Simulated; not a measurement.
Starting geometry of a relaxation of a model of amorphous Bi$_{20}$Te$_{30}$, as a machine-learned potential (CHGNet) left it. It is a model cell: composition and starting density were chosen by hand, and all elements were melted together.

```
Bi2Te3
1.0
   12.26203     0.00000     0.00000
    0.00000    12.26203     0.00000
    0.00000     0.00000    12.26203
Bi Te
20 30
Direct
  0.76043   0.33062   0.70944
  0.40342   0.40147   0.39175
  0.06144   0.19296   0.16344
  0.26569   0.73463   0.39524
  0.89787   0.87994   0.53077
  0.82498   0.00908   0.82272
  0.28451   0.30345   0.92306
  0.82963   0.42397   0.09145
  0.55303   0.69822   0.73412
  0.49001   0.48001   0.03697
  0.46079   0.08898   0.70896
  0.25274   0.90898   0.08679
  0.92498   0.64151   0.78906
  0.94677   0.78506   0.14604
  0.91319   0.34314   0.43234
  0.25547   0.39902   0.62988
  0.56587   0.14973   0.18589
  0.16160   0.90597   0.77277
  0.68040   0.63927   0.33789
  0.27914   0.07022   0.39361
  0.31200   0.16669   0.14535
  0.52056   0.22539   0.93062
  0.08747   0.90881   0.32041
  0.51290   0.15223   0.43661
  0.30764   0.55691   0.22110
  0.82798   0.20114   0.24316
  0.76209   0.66283   0.59101
  0.21704   0.16999   0.71942
  0.04053   0.00961   0.99050
  0.32944   0.90744   0.58100
  0.11421   0.73193   0.96089
  0.06875   0.39457   0.01529
  0.66610   0.00728   0.01531
  0.86570   0.13255   0.57850
  0.69968   0.51759   0.87604
  0.79251   0.78776   0.94515
  0.99652   0.43327   0.65529
  0.36018   0.52984   0.81977
  0.64823   0.92021   0.66162
  0.42446   0.89540   0.26893
  0.52587   0.69454   0.14715
  0.61828   0.40002   0.24845
  0.15851   0.29878   0.39854
  0.86722   0.24452   0.91365
  0.39008   0.88944   0.87449
  0.08703   0.72929   0.60781
  0.91853   0.56146   0.28203
  0.78013   0.86867   0.31629
  0.52285   0.33150   0.61524
  0.46681   0.62920   0.50648
```

Method: PBE-D3(BJ), scalar-relativistic without spin-orbit coupling, PAW (unnamed code default set, large-core Te) (plane waves to 420 eV). Sampling: one k-point at (1/4, 1/4, 1/4); Fermi-Dirac width 0.05 eV; no spin polarisation. The cell may change its volume and shape.

Bonds are counted up to Bi-Bi 3.55 Å, Bi-Te 3.54 Å, Te-Te 3.31 Å.

Problem. What does the relaxation do?

Solution. The energy falls by 120 meV/atom in 56 steps, and the largest force component goes from 0.70 to 0.030 eV/Å. Self-consistency was reached. The volume changes by -8.7 %, to 1683.0 Å³ (the energy change holds a step of up to some meV/atom where a fresh plane-wave basis is taken at the new cell). Stress components of up to 0.0 GPa stay. Mean coordination at one set of cut-offs (metal atoms count anions alone where O, N, F or Cl are present): Bi 5.85 to 5.50, Te 4.10 to 4.00.

Problem. Which 6 atoms move most, and how (Å, apart from the cell's own change and a common shift)?

Solution. 
```csv
atom,dx,dy,dz
Te37,-0.48,-0.54,1.76
Bi1,0.80,-0.19,-1.28
Te41,0.64,1.05,-0.87
Te49,0.36,-0.54,1.30
Bi11,0.21,-0.26,1.39
Te34,1.34,-0.16,-0.03
```
